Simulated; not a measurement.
## Thickness series in ZrSe2

Start from ZrSe2 in the CdI2 type structure (space group P-3m1, No. 164; a = 3.789 Å, c = 6.182 Å; layered, stacked along the Cartesian z axis).

Free-standing slabs (3 atom(s) a layer) normal to the stacking axis with 15 Å of vacuum; in-plane cell relaxed.

Levels (PAW): r2SCAN+rVV10 (500 eV, no spin-orbit coupling); HSE06 (420 eV, no spin-orbit coupling).

Band gaps by level, all at the geometries relaxed with r2SCAN+rVV10:

```
case      r2SCAN+rVV10    HSE06
--------  ------------  -------
base           0.59 eV  0.96 eV
1 layer        0.84 eV      ___
2 layers       0.76 eV  1.11 eV
3 layers       0.72 eV      ___
```

**Question.** Complete the table.

**Answer.** 
- 1 layer, HSE06: 1.20 eV
- 3 layers, HSE06: 1.07 eV

Single points use the geometry relaxed with r2SCAN+rVV10. HSE06 was sampled on its mesh, a few special points and the semilocal edge points, so its gap is an upper bound. Whether these cells are dynamically stable was not tested.
